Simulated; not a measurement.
## fcc Pb (0 0 1) on alpha cristobalite (0 0 1) (film strained to the substrate, started from cuts of the bulks and a machine-learned relaxation; slabs Si8O14 and Pb8, which can lie off the formulas)

A periodic stack without vacuum, fcc Pb (0 0 1) on alpha cristobalite (0 0 1) (film strained to the substrate, started from cuts of the bulks and a machine-learned relaxation; slabs Si8O14 and Pb8, which can lie off the formulas): substrate slab Si8O14, film Pb8, surface cells [[0, 1], [-1, 0]] and [[0, -1], [2, 1]], film strained by +0.9 and +0.9 %, outermost planes Si/Si and Pb/Pb as cut, which need not be the usual terminations and can put a slab off its formula.

The start was prepared with a machine-learned potential, and the result is one local minimum, with the in-plane cell held and forces under 0.04 eV/Å; the film can end far from its bulk form.

Method: PBE (plane waves to 420 eV, PAW). Spin–orbit coupling is left out; the runs are not spin-polarised. Its k-point mesh 6×6×1, Fermi–Dirac width 0.05 eV.

* **interface area**: 25.8 Å²
* **period**: 24.33 Å
* **heights between the nearest atoms of the two slabs at the two interfaces**: 1.86 and 1.87 Å
* **Pb–Si contacts across the interfaces within 1.22 times the sum of covalent radii**: 1, mean 3.11 Å
* **hole barrier (PBE)**: 3.30 eV
* **electron barrier (PBE)**: 2.22 eV

```yaml
crystal:
  lattice:
    - [5.08294, -0.00057, 0.03441]
    - [-0.00049, 5.08065, 0.15633]
    - [-0.25458, -1.34940, 24.29762]
  atoms:
    - { symbol: Si, position: [0.14083, 0.32951, 0.18989] }
    - { symbol: Si, position: [0.67908, 0.88791, 0.03726] }
    - { symbol: Si, position: [0.64000, 0.40189, 0.11673] }
    - { symbol: Si, position: [0.22948, 0.83794, 0.26293] }
    - { symbol: O, position: [0.20168, 0.53555, 0.24041] }
    - { symbol: O, position: [0.33970, 0.37006, 0.13855] }
    - { symbol: O, position: [0.67306, 0.69355, 0.09129] }
    - { symbol: O, position: [0.84098, 0.37009, 0.16824] }
    - { symbol: O, position: [0.17051, 0.03237, 0.21232] }
    - { symbol: O, position: [0.69764, 0.18397, 0.06798] }
    - { symbol: Si, position: [0.14681, 0.36978, 0.48240] }
    - { symbol: Si, position: [0.73077, 0.93378, 0.33608] }
    - { symbol: Si, position: [0.64509, 0.44221, 0.40916] }
    - { symbol: Si, position: [0.18426, 0.88354, 0.56189] }
    - { symbol: O, position: [0.20612, 0.58759, 0.53117] }
    - { symbol: O, position: [0.34639, 0.40094, 0.43095] }
    - { symbol: O, position: [0.67324, 0.73930, 0.38668] }
    - { symbol: O, position: [0.84610, 0.40234, 0.46045] }
    - { symbol: O, position: [0.02898, 0.88948, 0.31391] }
    - { symbol: O, position: [0.17971, 0.07811, 0.50788] }
    - { symbol: O, position: [0.52847, 0.88230, 0.28511] }
    - { symbol: O, position: [0.70410, 0.23615, 0.35864] }
    - { symbol: Pb, position: [0.64162, 0.38294, 0.74697] }
    - { symbol: Pb, position: [0.15535, 0.88546, 0.74728] }
    - { symbol: Pb, position: [0.13916, 0.37226, 0.65351] }
    - { symbol: Pb, position: [0.67718, 0.88179, 0.63825] }
    - { symbol: Pb, position: [0.64363, 0.40020, 0.94555] }
    - { symbol: Pb, position: [0.17410, 0.89045, 0.96020] }
    - { symbol: Pb, position: [0.14250, 0.38870, 0.85207] }
    - { symbol: Pb, position: [0.65502, 0.88710, 0.85167] }
```
